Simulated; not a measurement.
An input for (SrTe)4/(PbTe)10 rock salt (001) superlattice on PbTe:

Input:
```yaml
crystal:
  lattice:
    - [4.645287984, 0.0, 0.0]
    - [0.0, 4.645287984, 0.0]
    - [0.0, 0.0, 46.525609034]
  atoms:
    - { symbol: Sr, position: [0.0, 0.0, 0.0] }
    - { symbol: Te, position: [0.5, 0.5, 0.0] }
    - { symbol: Sr, position: [0.5, 0.5, 0.0735193] }
    - { symbol: Te, position: [0.0, 0.0, 0.0735193] }
    - { symbol: Sr, position: [0.0, 0.0, 0.1470386] }
    - { symbol: Te, position: [0.5, 0.5, 0.1470386] }
    - { symbol: Sr, position: [0.5, 0.5, 0.2205579] }
    - { symbol: Te, position: [0.0, 0.0, 0.2205579] }
    - { symbol: Pb, position: [0.0, 0.0, 0.2926136] }
    - { symbol: Te, position: [0.5, 0.5, 0.2926136] }
    - { symbol: Pb, position: [0.5, 0.5, 0.3632059] }
    - { symbol: Te, position: [0.0, 0.0, 0.3632059] }
    - { symbol: Pb, position: [0.0, 0.0, 0.4337982] }
    - { symbol: Te, position: [0.5, 0.5, 0.4337982] }
    - { symbol: Pb, position: [0.5, 0.5, 0.5043905] }
    - { symbol: Te, position: [0.0, 0.0, 0.5043905] }
    - { symbol: Pb, position: [0.0, 0.0, 0.5749828] }
    - { symbol: Te, position: [0.5, 0.5, 0.5749828] }
    - { symbol: Pb, position: [0.5, 0.5, 0.6455751] }
    - { symbol: Te, position: [0.0, 0.0, 0.6455751] }
    - { symbol: Pb, position: [0.0, 0.0, 0.7161674] }
    - { symbol: Te, position: [0.5, 0.5, 0.7161674] }
    - { symbol: Pb, position: [0.5, 0.5, 0.7867596] }
    - { symbol: Te, position: [0.0, 0.0, 0.7867596] }
    - { symbol: Pb, position: [0.0, 0.0, 0.8573519] }
    - { symbol: Te, position: [0.5, 0.5, 0.8573519] }
    - { symbol: Pb, position: [0.5, 0.5, 0.9279442] }
    - { symbol: Te, position: [0.0, 0.0, 0.9279442] }
basis:
  ecutwfc: 420
  ecutrho_ratio: 4
  xc_grid: 2
kpoints:
  mp_grid: { grid: [7, 7, 1] }
hamiltonian:
  xc: pbe
  dispersion: none
  pseudopotentials: { kind: paw }
scf:
  n_extra_bands: 27
  occupations: { method: fermi_dirac, width: 0.01 }
output:
  forces: true
  stress: true
  eigenstates:
    kpoints:
      - [0, 0, 0]
      - [0, 0, 0.5]
      - [0.5, 0.5, 0]
      - [0.5, 0, 0]
      - [0, 0.5, 0]
    e_range: [-4.0, 6.0]
    localisation: true
relax:
  f_tol: 0.02
  max_steps: 60
  cell: { fix: [a, b, angles], stress_tol: 0.08 }
```

These are PBE (plane waves to 420 eV, PAW) values and carry that method's errors. No spin–orbit coupling. Its k-point mesh 7×7×1, Fermi–Dirac width 0.01 eV.

Q: What does the end of the output print (band table and long remarks left out, numbers rounded to eight decimals)?

A: 
```
SCF converged after 6 iterations
Free energy (F): -230982.434319 eV
Harris-Foulkes:  -230982.434319 eV  (|F-HF|=1.16e-10)
Internal energy: -230982.434319 eV  (E = F + TS)
E sigma→0 (E₀):  -230982.434319 eV
Fermi energy:    8.175731 eV
--- Per-component energies (eV) ---
  E_band       = -4843.002866
  E_kinetic    = 6376.257772
  E_local      = -39558.964783  (includes V_loc(G=0)·N_el)
  E_nonlocal   = -33.970442
  E_hartree    = 20307.364802
  E_xc         = -4643.710687
  E_vxc        = -3432.567090  (∫ρ·V_xc dr)
  E_paw        = -180094.764093  (= ΣΔE_a)
  E_vpaw       = -8808.485270  (= ΣTr[D̂ρ^β])
  E_aug_tail   = -0.002345  (compensation charges beyond the density's cutoff)
  E_ewald      = -33334.644541
  E_smearing   = 0.000000  (= −TS)
  E_closure    = 0.000000  (closes the sum)
  Σ components = -230982.434319   (vs F -230982.434319, Δ=0.00e0)
--- Forces (eV/Å), atoms counted from 1 ---
  atom   1  Sr     0.00000000     0.00000000    -0.00373660
  atom   2  Te     0.00000000     0.00000000     0.00032021
  atom   3  Sr    0.00000000     0.00000000    -0.00254952
  atom   4  Te     0.00000000     0.00000000     0.00104591
  atom   5  Sr    0.00000000     0.00000000     0.00254952
  atom   6  Te     0.00000000     0.00000000    -0.00104591
  atom   7  Sr     0.00000000     0.00000000     0.00373660
  atom   8  Te     0.00000000     0.00000000    -0.00032021
  atom   9  Pb    0.00000000     0.00000000     0.00251188
  atom  10  Te     0.00000000     0.00000000    -0.01107701
  atom  11  Pb    0.00000000     0.00000000    -0.00335546
  atom  12  Te     0.00000000     0.00000000     0.00382557
  atom  13  Pb     0.00000000     0.00000000    -0.00389054
  atom  14  Te     0.00000000     0.00000000     0.00084879
  atom  15  Pb     0.00000000     0.00000000    -0.00266952
  atom  16  Te     0.00000000     0.00000000    -0.00351938
  atom  17  Pb     0.00000000     0.00000000    -0.00061926
  atom  18  Te    0.00000000     0.00000000    -0.00041530
  atom  19  Pb     0.00000000     0.00000000     0.00061926
  atom  20  Te    0.00000000     0.00000000     0.00041530
  atom  21  Pb     0.00000000     0.00000000     0.00266952
  atom  22  Te     0.00000000     0.00000000     0.00351938
  atom  23  Pb     0.00000000     0.00000000     0.00389054
  atom  24  Te     0.00000000     0.00000000    -0.00084879
  atom  25  Pb    0.00000000     0.00000000     0.00335546
  atom  26  Te     0.00000000     0.00000000    -0.00382557
  atom  27  Pb    0.00000000     0.00000000    -0.00251188
  atom  28  Te     0.00000000     0.00000000     0.01107701
  max |Σ_I F_I| component: 1.73e-18 eV/Å
--- Stress (GPa, compression-positive) ---
        0.615607       0.000000       0.000000
        0.000000       0.615607       0.000000
        0.000000       0.000000      -0.008572
  P = ⅓ Tr σ = 0.4075 GPa (4.075 kbar)
--- Relaxed structure (2 steps of the walk, 2 accepted, 1 SCFs on fresh bases) ---
  F+E_penalty+E_count = -230982.43431880 eV   max|allowed force component| = 1.108e-2 eV/Å   (the final SCF, on the basis selected at the relaxed cell)
  cell:  # Å, volume = 1001.9881 Å³
    - [4.64528798, 0.0, 0.0]
    - [0.0, 4.64528798, 0.0]
    - [0.0, 0.0, 46.43412814]
  atoms:
    - { symbol: Sr, position: [0.0, 0.0, 0.00070921] }
    - { symbol: Te, position: [0.5, 0.5, 0.00081699] }
    - { symbol: Sr, position: [0.5, 0.5, 0.07396095] }
    - { symbol: Te, position: [0.0, 0.0, 0.07379670] }
    - { symbol: Sr, position: [0.0, 0.0, 0.14659690] }
    - { symbol: Te, position: [0.5, 0.5, 0.14676116] }
    - { symbol: Sr, position: [0.5, 0.5, 0.21984865] }
    - { symbol: Te, position: [0.0, 0.0, 0.21974087] }
    - { symbol: Pb, position: [0.0, 0.0, 0.29174839] }
    - { symbol: Te, position: [0.5, 0.5, 0.29220700] }
    - { symbol: Pb, position: [0.5, 0.5, 0.36285924] }
    - { symbol: Te, position: [0.0, 0.0, 0.36246509] }
    - { symbol: Pb, position: [0.0, 0.0, 0.43348154] }
    - { symbol: Te, position: [0.5, 0.5, 0.43355827] }
    - { symbol: Pb, position: [0.5, 0.5, 0.50426383] }
    - { symbol: Te, position: [0.0, 0.0, 0.50420664] }
    - { symbol: Pb, position: [0.0, 0.0, 0.57492308] }
    - { symbol: Te, position: [0.5, 0.5, 0.57494739] }
    - { symbol: Pb, position: [0.5, 0.5, 0.64563478] }
    - { symbol: Te, position: [0.0, 0.0, 0.64561046] }
    - { symbol: Pb, position: [0.0, 0.0, 0.71629403] }
    - { symbol: Te, position: [0.5, 0.5, 0.71635122] }
    - { symbol: Pb, position: [0.5, 0.5, 0.78707632] }
    - { symbol: Te, position: [0.0, 0.0, 0.78699959] }
    - { symbol: Pb, position: [0.0, 0.0, 0.85769862] }
    - { symbol: Te, position: [0.5, 0.5, 0.85809277] }
    - { symbol: Pb, position: [0.5, 0.5, 0.92880947] }
    - { symbol: Te, position: [0.0, 0.0, 0.92835086] }
```

Cost: about 7 core-minutes (a rough figure).
